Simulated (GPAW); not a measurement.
A working GPAW input for Ba₂SrIrO₆ (R-3m, 10 atoms in the cell) (DFT PBEsol, plane waves, GPAW PAW datasets PBEsol (made by gpaw-setup)):

```python
from ase import Atoms
from ase.dft.kpoints import monkhorst_pack
from ase.units import GPa
from gpaw import GPAW, PW

atoms = Atoms(['Ir', 'O', 'O', 'O', 'O', 'O', 'O', 'Ba', 'Ba', 'Sr'],
              cell=[[3.027654, 1.748017, 4.890688],
                    [-3.027654, 1.748017, 4.890688],
                    [0.000000, -3.496034, 4.890688]],
              scaled_positions=[[0.500000, 0.500000, 0.500000],
                                [0.722200, 0.722200, 0.274700],
                                [0.274700, 0.722200, 0.722200],
                                [0.722200, 0.274700, 0.722200],
                                [0.277800, 0.277800, 0.725300],
                                [0.277800, 0.725300, 0.277800],
                                [0.725300, 0.277800, 0.277800],
                                [0.250500, 0.250500, 0.250500],
                                [0.749500, 0.749500, 0.749500],
                                [0.000000, 0.000000, 0.000000]],
              pbc=True)

calc = GPAW(mode=PW(900),
            xc='PBEsol',
            kpts=monkhorst_pack((3, 3, 3)) + [0.5 / 3, 0.5 / 3, 0.5 / 3],
            occupations={'name': 'methfessel-paxton', 'width': 0.05, 'order': 0},
            nbands=-16,
            convergence={'density': 1e-05},
            symmetry={'symmorphic': False, 'tolerance': 0.0005},
            maxiter=150)

atoms.calc = calc

energy = atoms.get_potential_energy()
print('Energy (eV):', round(energy, 6))
forces = atoms.get_forces()
print('Forces (eV/Ang):')
print(forces.round(5))
stress = atoms.get_stress()
print('Stress (GPa, Voigt):', (stress / GPa).round(4))
```

The run converged in 24 iterations: free energy E − TS (from the program's reference atoms) -70.0606 eV; Fermi level (on the code's own zero) 7.67 eV; largest force (vector length) 0.660 eV/Å. Each of these slips is then made, one at a time:

(1)
```diff
-            maxiter=150)
+            maxiter=3)
```

(2)
```diff
-            symmetry={'symmorphic': False, 'tolerance': 0.0005},
+            symmetry={'symmorphic': False, 'tolerance': 0.1},
```

(3)
```diff
-            convergence={'density': 1e-05},
+            converge={'density': 1e-05},
```

Q: What happens in each case?

A: 
(1) An iteration limit that is too low. The run ended unconverged after 3 iterations, with the message: gpaw.KohnShamConvergenceError: Did not converge! See text output for help..

(2) A much looser symmetry tolerance, harmless here: the program finds the same 12 symmetry operations as before. The run converged in 24 iterations, and against the sound input the free energy stays essentially unchanged (within 1 meV/atom) and the largest force stays at 0.660 eV/Å.

(3) A keyword that the program does not know. The program stopped before any SCF iteration, with the message: TypeError: Unknown GPAW parameter: converge.

The starting cell comes from a database of published, mostly measured structures (it also holds non-ambient and calculated ones), without a prior relaxation at this level. Its lattice was rescaled by a random factor within 2.5 % of one. Spin polarisation is off; with an odd number of electrons in the cell that forces a metal, and a magnetic state may lie lower. Without a gap this mesh is coarse (it stands for a supercell whose shortest vector is 18 Å).

Left out of this page: 3 runs of the series outside the window shown, repeating another row's setting, or not comparable.
